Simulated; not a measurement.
Consider a (0001) superlattice of 7 layers of ZnSe and 11 of CdSe (both in the wurtzite type), in-plane lattice that of CdSe; the cell holds Zn7Se18Cd11 (ZnSe held in this type, which need not be the stable form). Offsets are the edge of CdSe less that of ZnSe. Slopes are taken along [0001], which points from cation to anion in the bonds parallel to the axis.

Methods: PBE (plane waves to 420 eV, PAW); HSE06 (plane waves to 420 eV, PAW). Geometries and values that name no level are of the first. Scalar-relativistic, without spin–orbit coupling; PBE gaps are too small against experiment. Its k-point mesh 6×6×1, Fermi–Dirac width 0.01 eV. HSE06 ran on meshes of its own (6×6×3); its edges and gaps are taken over the mesh and over extra points off it, mostly where PBE has its edges.

### Question
Predict its period, gap, potential slopes and valence offset.

### Answer
| Item | Result |
|---|---|
| period | 61.61 Å |
| in-plane lattice vector | 4.383 Å |
| strain of bulk ZnSe held on this lattice, in plane and along the normal | +8.28 %, then -4.21 % |
| PBE gap of the superlattice over the mesh and listed points off it | 0.41 eV |
| slope of the mean potential energy in ZnSe | -2.0 MV/cm × e |
| slope of the mean potential energy in CdSe | +1.2 MV/cm × e |
| valence offset, CdSe less ZnSe (PBE) | +0.08 eV |
| valence offset, CdSe less ZnSe (HSE06 edges on the PBE line-up) | +0.08 eV |
